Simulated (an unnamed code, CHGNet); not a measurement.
For LiNbO3 (R-3c, No. 167; start mp-552588; high-temperature phase), the machine-learned potential CHGNet-r²SCAN (trained on r²SCAN data) gives:

```
Quantity                          Result
------------------------------  --------
equilibrium lattice constant a   5.193 Å
lattice parameter c             13.818 Å
```

Question: What does LDA in the unnamed code (PAW) give for the same quantities?

Answer: 
- lattice constant a: 5.124 Å (shrinks by 1.3 %)
- lattice parameter c: 13.557 Å (decreases by 1.9 %)

Changes are worked out from the printed values.

Unless a cell is named, each level is at its own relaxed cell (CHGNet-r²SCAN 10.76, LDA 10.28 Å³/atom).

Caveats: the relaxation could not lower the start's symmetry, so the cell can be a saddle point above a distorted one (CHGNet-r²SCAN, LDA). The unnamed code's density-functional and Hartree–Fock values are scalar-relativistic unless marked +SOC, with PAW data made under PBE.

A start named mp-… is a Materials Project structure, which can be a computed phase never made.

The unnamed code is a first-principles code.
